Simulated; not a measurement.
**Effect of Ba vacancy on BaTiO3**

Base system: a 15-atom supercell of BaTiO₃ in the cubic perovskite structure (space group Pm-3m, No. 221; a = 4.019 Å) at its relaxed geometry.

Now apply this change: a neutral Ba vacancy, atoms relaxed at fixed cell, starting from a slightly rattled geometry.

Level of theory: PBE/PAW, no SOC, earlier PAW set. k-mesh 4×5×5 (Γ-centred); smearing 0.01 eV (Fermi–Dirac).

```json
[
 {"quantity": "pressure", "base": "0.0 GPa", "changed": "-1.3 GPa", "shift": "-1.3 GPa"}
]
```

Final structure:

```yaml
crystal:
  lattice:
    - [4.01946, -4.01946, -4.01946]
    - [0.00000, 4.01946, -4.01946]
    - [4.01946, 0.00000, 4.01946]
  atoms:
    - { symbol: Ba, position: [0.67982, 0.67714, 0.33861] }
    - { symbol: Ba, position: [0.32318, 0.34156, 0.67083] }
    - { symbol: Ti, position: [0.84255, 0.36319, 0.68157] }
    - { symbol: Ti, position: [0.51282, 0.02349, 0.01178] }
    - { symbol: Ti, position: [0.16576, 0.69171, 0.34591] }
    - { symbol: O, position: [0.65627, 0.16340, 0.33069] }
    - { symbol: O, position: [0.33120, 0.82215, 0.65126] }
    - { symbol: O, position: [0.99490, 0.49623, 0.99481] }
    - { symbol: O, position: [0.99495, 0.49625, 0.50158] }
    - { symbol: O, position: [0.65628, 0.16338, 0.83280] }
    - { symbol: O, position: [0.33114, 0.82210, 0.17092] }
    - { symbol: O, position: [0.00054, 0.99625, 0.49820] }
    - { symbol: O, position: [0.66100, 0.65268, 0.82635] }
    - { symbol: O, position: [0.33687, 0.32491, 0.16250] }
```

Cost of the whole job for the changed cell (relaxation, final SCF and bands): about 30 core-minutes (a rough figure).

Other magnetic orders, which the real material may have, were not ruled out. In so small a cell the defect repeats every few ångströms: this is an ordered compound, not a dilute defect. The mesh was chosen for an insulator and is coarse for the gapless case. No Hubbard U is applied, and correlation can decide whether such a compound is a metal. Spin-polarised in the final run: Ba vacancy; the other runs are not. Many cubic perovskites are stable only at high temperature; the base was held cubic, without tilts or polar distortions. In the defect cell all Ti atoms moved off-centre in about the same direction (space group Cm), so the pressure shift mixes the effect of the vacancy with that of a polar distortion. The defect cell is spin-polarised and ends with 2.0 μB. This is not the structure that BaTiO3 has at room temperature and ambient pressure.
